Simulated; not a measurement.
Start of a relaxation of silicene on silicene on silicene (AA stacking, each atom straight above its like in the sheet below; silicene a predicted or substrate-bound sheet, here free):

```xyz
6
Lattice="3.8471 0.0000 0.0000 -1.9235 3.3317 0.0000 0.0000 0.0000 26.0200" Properties=species:S:1:pos:R:3 pbc="T T T"
Si     0.0000     2.2211     9.0000
Si     1.9235     1.1106     9.4400
Si     0.0000     2.2211    12.7900
Si     1.9235     1.1106    13.2300
Si     0.0000     2.2211    16.5800
Si     1.9235     1.1106    17.0200
```

Method: PBE+D3(BJ) (plane waves to 420 eV, PAW). Spin–orbit coupling is left out. Its k-point mesh 12×12×1, Fermi–Dirac width 0.05 eV. A dipole correction is on.

Held fixed: the whole cell; free forces relaxed under 0.012 eV/Å.

Q: What does it relax into, and how much energy is released?

A: The energy falls by 0.662 eV, and the end has space group P-3m1, which the start had and the run cannot lower; the largest move of an atom within the cell is 0.751 Å (Si2 and Si5, equal by symmetry).

```xyz
6
Lattice="3.8471 0.0000 0.0000 -1.9235 3.3317 0.0000 0.0000 0.0000 26.0200" Properties=species:S:1:pos:R:3 pbc="T T T"
Si     0.0000     2.2211     9.5612
Si     1.9235     1.1106    10.1909
Si     0.0000     2.2211    12.6335
Si     1.9235     1.1106    13.3865
Si     0.0000     2.2211    15.8291
Si     1.9235     1.1106    16.4588
```
